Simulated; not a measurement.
Start from NaI in the rock salt structure (space group Fm-3m, No. 225; a = 6.528 Å). Axes: x, y, z lie along the cube axes.

All numbers come from plane-wave PAW DFT at the PBE level (unnamed code 420 eV), spin-orbit coupling left out.

For the base:

The valence-band top at Γ is 0.00, 0.00, 0.00 eV.

Modification: biaxial strain +0.42 %, plane normal [111], relaxed out of plane (Cartesian); in-plane vectors clamped, the third vector and the atoms free.

Task: Estimate the effect on the valence-band top at Γ.

Result: The valence-band top at Γ (three highest levels, from the VBM) changes from 0.00, 0.00, 0.00 eV to 0.00, -0.03, -0.03 eV.

Task: Predict the new in-plane stress.

Result: The mean in-plane stress (compression positive) amounts to -0.1 GPa.

Spin-orbit coupling, missing from the scalar runs, can matter with I. The levels and masses belong to the bands next to the band gap. Stability against distortions was not tested.
